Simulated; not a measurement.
Base system: WSe2 (space group P6_3/mmc, No. 194; a = 3.279 Å, c = 12.786 Å; layered, stacked along the Cartesian z axis). Axes: x lies along a and z along c of the hexagonal cell.

All numbers come from an electronic-structure code, PBE-D3(BJ), PAW, cutoff 420 eV, no spin-orbit coupling.

Before the change:

Valence-band top at Γ: 0.00, -0.96, -1.20 eV

The change: tensor shear ε_xz = +1.00 % (engineering shear γ = 0.0200), atoms relaxed at fixed cell.

Problem. Predict the new stress, largest internal atomic displacement, energy relative to the base and valence-band top at Γ.

Solution. The stress (xx, yy, zz, yz, xz, xy; compression positive) is (0.01, 0.03, 0.08, 0.00, -0.46, 0.00) GPa; the largest internal atomic displacement comes out as 0.032 Å; the energy grows by 0.6 meV/atom; the valence-band top at Γ (three highest levels, from the VBM) is still 0.00, -0.96, -1.20 eV.

Spin-orbit coupling, missing from the scalar runs, can matter with W. The levels and masses belong to the bands next to the band gap. The cells carry an imposed strain or load. Whether these cells are dynamically stable was not tested.
